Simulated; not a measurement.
Time series of an NVE run of NiSi2 (fluorite type), cell Si64Ni32, begun in the crystal structure [in the run: it stayed crystalline; density 4.59 g/cm³, volume +5 % from the start crystal's]. Method: PBE (plane waves, PAW). Free energies are counted from the first row's. On the run's last frame a denser k-mesh moved the forces by 0.038 eV/Å rms, the static pressure by -0.28 GPa and the free energy by -6 meV/atom, which is about how far such values are converged.

```csv
t (fs),F − F0 (eV),E_kin (eV),P (GPa)
0.0,0.000,7.203,0.34
216.0,-0.112,7.314,0.19
432.0,-0.857,8.057,0.16
648.0,-0.605,7.807,0.07
864.0,-0.441,7.644,0.17
1080.0,-1.099,8.300,-0.02
1296.0,0.962,6.244,0.57
1512.0,0.158,7.045,0.17
1728.0,-0.626,7.829,0.05
1944.0,-1.052,8.252,-0.09
2160.0,-0.286,7.488,0.21
2376.0,-0.775,7.976,-0.08
2592.0,-0.967,8.167,-0.07
2808.0,-0.207,7.409,0.03
3024.0,-0.854,8.054,-0.07
3240.0,-1.145,8.344,-0.04
3456.0,-0.262,7.464,0.13
3672.0,0.423,6.782,0.23
3888.0,-1.039,8.239,-0.03
4104.0,-0.221,7.423,0.15
4320.0,-0.103,7.306,0.27
4536.0,-0.179,7.381,0.20
4752.0,-0.866,8.066,-0.19
4968.0,0.532,6.671,0.38
5184.0,-0.404,7.605,0.20
5400.0,-0.804,8.005,0.06
5616.0,-0.039,7.240,0.25
5832.0,-1.233,8.432,-0.09
6048.0,-0.794,7.993,0.09
6264.0,-0.725,7.926,-0.01
6480.0,-0.044,7.245,0.19
6696.0,-0.372,7.573,0.12
6912.0,-0.272,7.474,0.05
7128.0,-1.048,8.246,-0.14
7344.0,-0.825,8.023,0.00
```

Problem. Estimate the mean temperature and pressure of the run and judge its energy conservation.

Solution. With 3N − 3 = 285 degrees of freedom, T = 2⟨E_kin⟩/((3N − 3)k_B) = 624 K over all steps; mean pressure 0.09 ± 0.02 GPa; F + E_kin drifts by 0.00 meV/atom per ps, negligible against the kinetic energy of 80 meV/atom.
